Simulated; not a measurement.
Consider interstitial H in AlRu (Pm-3m), neutral cell. All values below come from PBE, PAW (plane waves to 420 eV).

Cell of 54 host sites held at the relaxed PBE lattice; a 2×2×2 k-point mesh shifted by half a step; Fermi-Dirac width 0.10 eV, spin-restricted; finite-size errors left in. No zero-point or tunnelling terms. Sites that were not tried may lie lower.

Barriers: single points on a 3×3×3 k-point mesh shifted by half a step at the bands' geometries.

The step: one H atom jumps by itself. Atoms about the jump, Cartesian Å from the middle of the jump, before and after:

```tsv
atom	x0	y0	z0	x1	y1	z1
H1	0.42	0.00	0.42	-0.42	0.00	-0.42
Ru2	-1.12	0.00	1.10	-1.10	0.00	1.12
Al3	0.42	-1.61	-0.47	0.47	-1.61	-0.42
Al4	0.42	1.61	-0.47	0.47	1.61	-0.42
Ru5	-1.07	0.00	-1.92	-1.10	0.00	-1.96
Ru6	1.96	0.00	1.10	1.92	0.00	1.07
Ru7	1.91	0.00	-1.92	1.92	0.00	-1.91
Al8	-2.58	1.51	-0.42	-2.60	1.51	-0.42
Al9	0.42	1.51	2.60	0.43	1.51	2.58
Al10	-2.58	-1.51	-0.42	-2.60	-1.51	-0.42
Al11	0.42	-1.51	2.60	0.43	-1.51	2.58
Ru12	-1.08	-3.01	1.09	-1.08	-3.01	1.09
Ru13	-1.08	3.01	1.09	-1.08	3.01	1.09
```

Question: Where do these atoms stand at the saddle point, and how high is it?

Answer: 
```tsv
atom	x	y	z
H1	0.10	0.00	-0.10
Ru2	-1.09	0.00	1.10
Al3	0.45	-1.71	-0.44
Al4	0.45	1.71	-0.44
Ru5	-1.04	0.00	-1.88
Ru6	1.88	0.00	1.04
Ru7	1.91	0.00	-1.90
Al8	-2.58	1.51	-0.42
Al9	0.42	1.51	2.58
Al10	-2.58	-1.51	-0.42
Al11	0.42	-1.51	2.59
Ru12	-1.10	-3.03	1.10
Ru13	-1.10	3.03	1.10
```
It lies 0.19 eV above the start and 0.19 eV above the end. The saddle point's order was not checked, and it lies on a symmetry element of the cell, where a band can be held.
